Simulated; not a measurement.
**P₃N₅ (C2/c, No. 15; cell taken from a computed entry)**

Method: r²SCAN (plane waves, PAW).

Numerical settings: plane-wave cutoff 560 eV, 8×8×4 k mesh (along the axes of the cell as run), Fermi–Dirac smearing 0.01 eV, scalar-relativistic PAW data made under PBE.

Cell: relaxed with PBEsol: a = 8.1626 Å, b = 5.8697 Å, c = 9.2159 Å, α = γ = 90.00°, β = 115.80°.

```yaml
band_gap: 4.10 eV (indirect)
smallest_direct_gap_on_the_k_points_sampled: 4.37 eV
"Γ–Γ gap": 4.83 eV
```

Measured, for comparison: band gap 5.87 ± 0.2 eV (temperature not stated, no zero-point or thermal correction, soft X-ray emission and absorption; as tabulated in Tolhurst et al. (2016), doi:10.1002/chem.201601149). Computed (rounded) less measured: band gap -1.77 eV.

Note: cell and atoms aren't relaxed at this level (largest force component 0.15 eV/Å, pressure -2.6 GPa); this cell isn't known to be the ambient phase, and symmetry holds it in the calculation.

Static lattice: no zero-point or thermal effects.
